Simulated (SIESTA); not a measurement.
Input and output of a self-consistent single point for a (001) slab of PbTiO3 (cut from a parent of space group no. 99; 10 atoms in the cell) (SIESTA).

Method of the run: GGA PBE, numerical atomic orbitals DZP, PseudoDojo PBE standard norm-conserving potentials (rewritten from UPF to PSML) run with SIESTA 5.4.2.

The change in words: lattice scaled in the plane by 0.98. Reference geometry:
```yaml
crystal:
  lattice:
    - [3.95889, 0.00000, 0.00000]
    - [0.00000, 3.95889, 0.00000]
    - [0.00000, 0.00000, 20.68980]
  atoms:
    - { symbol: Ti, position: [0.50000, 0.50000, 0.44624] }
    - { symbol: Ti, position: [0.50000, 0.50000, 0.64683] }
    - { symbol: Pb, position: [0.00000, 0.00000, 0.33833] }
    - { symbol: Pb, position: [0.00000, 0.00000, 0.53891] }
    - { symbol: O, position: [0.50000, 0.50000, 0.36080] }
    - { symbol: O, position: [0.00000, 0.50000, 0.46109] }
    - { symbol: O, position: [0.50000, 0.00000, 0.46109] }
    - { symbol: O, position: [0.50000, 0.50000, 0.56138] }
    - { symbol: O, position: [0.00000, 0.50000, 0.66167] }
    - { symbol: O, position: [0.50000, 0.00000, 0.66167] }
```

Reference input (self-consistent single point, DFT, GGA PBE, numerical atomic orbitals DZP, PseudoDojo PBE standard norm-conserving potentials (rewritten from UPF to PSML)): XC.functional = GGA; XC.authors = PBE; potentials = PseudoDojo PBE standard; PAO.BasisSize = DZP; PAO.EnergyShift = 0.01 Ry; MeshCutoff = 400 Ry; kgrid.MonkhorstPack = 5 5 1; OccupationFunction = MP; OccupationMPOrder = 0; ElectronicTemperature = 580.23 K; MaxSCFIterations = 150; SCF.Mixer.Method = Pulay. This run's input differs from it in these lines:

```diff
@@ -11,3 +11,3 @@
 %endblock ChemicalSpeciesLabel
-LatticeConstant              3.958890 Ang
+LatticeConstant              3.879712 Ang
 %block LatticeVectors
@@ -15,3 +15,3 @@
      0.000000000    1.000000000    0.000000000
-     0.000000000    0.000000000    5.226161879
+     0.000000000    0.000000000    5.332818518
 %endblock LatticeVectors
@@ -19,12 +19,12 @@
 %block AtomicCoordinatesAndAtomicSpecies
-     3.740608929    3.740608929   17.447272711  1
-     3.740608929    3.740608929   25.289638894  1
+     3.665796561    3.665796561   17.447272711  1
+     3.665796561    3.665796561   25.289638894  1
      0.000000000    0.000000000   13.228084240  2
      0.000000000    0.000000000   21.070450423  2
-     3.740608929    3.740608929   14.106422059  3
-     0.000000000    3.740608929   18.027605150  3
-     3.740608929    0.000000000   18.027605150  3
-     3.740608929    3.740608929   21.948788242  3
-     0.000000000    3.740608929   25.869971333  3
-     3.740608929    0.000000000   25.869971333  3
+     3.665796561    3.665796561   14.106422059  3
+     0.000000000    3.665796561   18.027605150  3
+     3.665796561    0.000000000   18.027605150  3
+     3.665796561    3.665796561   21.948788242  3
+     0.000000000    3.665796561   25.869971333  3
+     3.665796561    0.000000000   25.869971333  3
 %endblock AtomicCoordinatesAndAtomicSpecies
```

The program printed (abridged):

```
        iscf     Eharris(eV)        E_KS(eV)     FreeEng(eV)     dDmax    Ef(eV) dHmax(eV)
   scf:    1    -9629.242292    -9698.435666    -9698.435666  1.846124 -5.875254 28.566128
   scf:    2    -9074.195032    -9539.986899    -9540.000407  1.521804 -4.265118 80.378284
   scf:    3    -9609.886804    -9721.552682    -9721.552682  1.466795 -4.521358 21.925880
   scf:    4    -9729.176615    -9726.245737    -9726.245737  0.076519 -4.366336 16.647099
   scf:    5    -9737.668247    -9733.798879    -9733.800514  0.193394 -4.353668  5.735485
   [... 24 lines left out ...]
   scf:   30    -9734.819817    -9734.824894    -9734.836989  0.009129 -4.469482  0.118976
   scf:   31    -9734.825911    -9734.825644    -9734.837391  0.002227 -4.470256  0.011404
   scf:   32    -9734.825583    -9734.825616    -9734.837395  0.000210 -4.470170  0.000332
   scf:   33    -9734.825614    -9734.825615    -9734.837395  0.000008 -4.470268  0.000346
SCF Convergence by DM+H criterion
max |DM_out - DM_in|         :     0.0000079594
max |H_out - H_in|      (eV) :     0.0003462866
SCF cycle converged after 33 iterations

Using DM_out to compute the final energy and forces

siesta: E_KS(eV) =            -9734.8256

siesta: E_KS - E_eggbox =     -9734.8256

siesta: Atomic forces (eV/Ang):
     1    0.000000    0.000000    2.228466
     2   -0.000000   -0.000000    1.965090
     3   -0.000000   -0.000000    0.805798
     4   -0.000000   -0.000000    2.321903
     5   -0.000000   -0.000000   -2.382451
     6   -0.000000    0.000000   -0.831752
     7    0.000000   -0.000000   -0.831752
     8    0.000000    0.000000   -2.565447
     9   -0.000000   -0.000000   -0.340377
    10   -0.000000   -0.000000   -0.340377
   Tot   -0.000000   -0.000000    0.029101
   Max    2.565447
   [... lines left out ...]
siesta: FreeEng =     -9734.837395
   [... lines left out ...]

siesta: Cell volume =        311.426288 Ang**3

siesta: Pressure (static):
siesta:                Solid            Molecule  Units
siesta:          -0.00001698         -0.00007903  Ry/Bohr**3
siesta:          -0.00155887         -0.00725618  eV/Ang**3
siesta:          -2.49758160        -11.62568224  kBar

siesta: Electric dipole (a.u.)  =   -0.000000   -0.000000   -1.348671
siesta: Electric dipole (Debye) =   -0.000000   -0.000000   -3.427980
```

The run converged in 33 iterations. Against the reference run the free energy falls by 25.4 meV/atom and the largest force goes from 2.201 to 2.565 eV/Å.

The starting cell has typed, rounded lattice constants, without a prior relaxation at this level. The slab is cut from that crystal, and its faces are unrelaxed. Its lattice was rescaled in the plane by a random factor within 2.5 % of one. For this run, on top of that: lattice scaled in the plane by 0.98. Spin polarisation is off, so a magnetic state, if there is one, cannot be reached. Values carry the incompleteness of an atom-centred basis. Forces in this geometry exceed 1 eV/Å.

Cost on one core of a shared machine: roughly 3 min.
